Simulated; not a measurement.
Consider Rh in the fcc (Cu type) structure (space group Fm-3m, No. 225; a = 3.832 Å; relaxed with 0.1 eV smearing). Axes: x, y, z lie along the cube axes.

All numbers come from PBE/PAW, no spin-orbit coupling, earlier PAW set.

Strains are applied to the cell and any free atomic positions relax; under biaxial strain the out-of-plane vector relaxes too.

One change was made to it. Results:

| quantity | base | after |
|---|---|---|
| energy relative to the base (free energy F) | 0 meV/atom | +29 meV/atom |
| shortest interatomic distance | 271.0 pm | 265.8 pm |

**Question.** What was done to the base?
A. biaxial strain +0.38 %, plane normal [110], relaxed out of plane
B. biaxial strain +3.46 %, plane normal [110], relaxed out of plane
C. biaxial strain +1.29 %, plane normal [001], relaxed out of plane
D. uniaxial strain ε_yy = −3.88 %
E. isotropic strain −1.04 %

**Answer.** D, uniaxial strain ε_yy = −3.88 %. For comparison, the energy relative to the base in the other runs: biaxial strain +3.46 %, plane normal [110], relaxed out of plane gives +51 meV/atom; isotropic strain −1.04 % gives +11 meV/atom; biaxial strain +0.38 %, plane normal [110], relaxed out of plane gives +0.7 meV/atom; biaxial strain +1.29 %, plane normal [001], relaxed out of plane gives +5.9 meV/atom.

A biaxial case was relaxed in a doubled cell and then solved in the primitive one. Whether these cells are dynamically stable was not tested. All final runs are without spin polarisation. Rh lies near a magnetic instability that expansion can trigger; it was not tested.
